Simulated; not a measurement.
diamond-type Si, (001) cell, strained to Si +1.0% (held in plane at the lattice of Si strained by +1 %): strain +1.03 and +1.03 % in plane, -0.78 % along the normal after relaxing.

```
CELL_PARAMETERS angstrom
      3.90773     0.00000     0.00000
      0.00000     3.90773     0.00000
      0.00000     0.00000     5.42738
ATOMIC_POSITIONS crystal
  Si 0.00000 0.00000 0.00000
  Si 0.50000 0.00000 0.25000
  Si 0.50000 0.50000 0.50000
  Si 0.00000 0.50000 0.75000
```

Values marked by level come from PBE (plane waves to 420 eV, PAW); r2SCAN (plane waves to 500 eV, PAW); PBE with spin-orbit coupling (plane waves to 420 eV, PAW); HSE06 (plane waves to 420 eV, PAW); HSE06 with spin-orbit coupling (plane waves to 420 eV, PAW). Geometries and values that name no level are of the first. Values not marked SOC have no spin–orbit coupling; PBE gaps are too small against experiment. Its k-point mesh 8×8×6, Fermi–Dirac width 0.01 eV. HSE06 ran on meshes of its own (5×5×4, 4×4×3); its edges and gaps are taken over the mesh and over extra points off it, mostly where PBE has its edges.

All levels ran on one geometry.

```csv
level,mesh,gap (eV),valence edge over the mean potential (eV),conduction edge (eV)
PBE,8×8×6,0.44,4.64,5.08
r2SCAN,8×8×6,0.62,4.57,5.18
HSE06,5×5×4,___,___,___
PBE+SOC,8×8×6,0.44,4.64,5.08
HSE06+SOC,4×4×3,___,___,___
```

Some entries are withheld; supply them.


- HSE06, gap (eV): 0.99
- HSE06, valence edge over the mean potential (eV): 4.31
- HSE06, conduction edge (eV): 5.30
- HSE06+SOC, gap (eV): 1.00
- HSE06+SOC, valence edge over the mean potential (eV): 4.32
- HSE06+SOC, conduction edge (eV): 5.31
